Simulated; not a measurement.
The reference is Pt in the fcc (Cu type) structure (space group Fm-3m, No. 225; relaxed with 0.1 eV smearing).

```yaml
crystal:
  lattice:
    - [0.00000, 1.98603, 1.98603]
    - [1.98603, 0.00000, 1.98603]
    - [1.98603, 1.98603, 0.00000]
  atoms:
    - { symbol: Pt, position: [0.00000, 0.00000, 0.00000] }
```

Cartesian axes are those of the cell as printed.

The values are results of PBE, PAW, 420 eV (no spin-orbit coupling), not measurements.

Strains are applied to the cell and any free atomic positions relax; under biaxial strain the out-of-plane vector relaxes too.

One change was made to it. Results:

```csv
quantity,base,after
band gap,zero,zero
shortest interatomic distance,2.809 Å,2.790 Å
energy relative to the base (free energy F),0 meV/atom,+7.9 meV/atom
```

Which change produced these results?
A) biaxial strain −2.08 %, plane normal [111], relaxed out of plane
B) biaxial strain −1.25 %, plane normal [111], relaxed out of plane
C) biaxial strain +2.50 %, plane normal [111], relaxed out of plane
D) biaxial strain +1.67 %, plane normal [111], relaxed out of plane

D, biaxial strain +1.67 %, plane normal [111], relaxed out of plane. For comparison, the energy relative to the base in the other runs: biaxial strain −1.25 %, plane normal [111], relaxed out of plane gives +5.0 meV/atom; biaxial strain +2.50 %, plane normal [111], relaxed out of plane gives +17 meV/atom; biaxial strain −2.08 %, plane normal [111], relaxed out of plane gives +15 meV/atom.

Whether these cells are dynamically stable was not tested. All final runs are without spin polarisation. Pt lies near a magnetic instability that expansion can trigger; it was not tested.
